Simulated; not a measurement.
N on the 1x1 (111) surface of fcc Al, one in a 3x3 cell, energies for each (63.7 Å²). Energies are against ½ N2(g), without zero-point or thermal terms; each row is named by its start.

Level of theory: PBE (plane waves to 420 eV, PAW).

Model: 37-atom slab, 7.0 Å thick at the start under the adsorbate (thin: gaps and levels are the slab's own), 4x4x1 mesh, Fermi-Dirac 0.1 eV, dipole correction, 18 atoms held, the rest relaxed; each run with such symmetry as its start has; spin-polarised, no spin-orbit, no U, no dispersion correction.

A negative adsorption energy means that the adsorbate is more stable on the surface than in its reference. Heights count from the host atoms within 0.3 Å of the top one.

| starting site | E_ads (eV) | height (Å) | nearest host atom (Å) | bonded to | Δ work function (eV) | lateral drift (Å) | moment (μB) |
|---|---|---|---|---|---|---|---|
| top Al | (withheld) | 1.33 | Al 1.77 | Al | 0.78 | 0.0 | 0.0 |
| hollow Al-Al-Al over Al at depth 2.3 Å | (withheld) | (withheld) | Al 1.85 | 3 Al | 0.04 | 0.0 | 0.0 |
| hollow Al-Al-Al over Al at depth 4.6 Å | -1.21 | 0.82 | Al 1.85 | 3 Al | (withheld) | 0.0 | 0.0 |

Q: Some entries are withheld; supply them.

A: 
- top Al, E_ads (eV): 2.79
- hollow Al-Al-Al over Al at depth 2.3 Å, E_ads (eV): -1.00
- hollow Al-Al-Al over Al at depth 2.3 Å, height (Å): 0.59
- hollow Al-Al-Al over Al at depth 4.6 Å, Δ work function (eV): 0.16
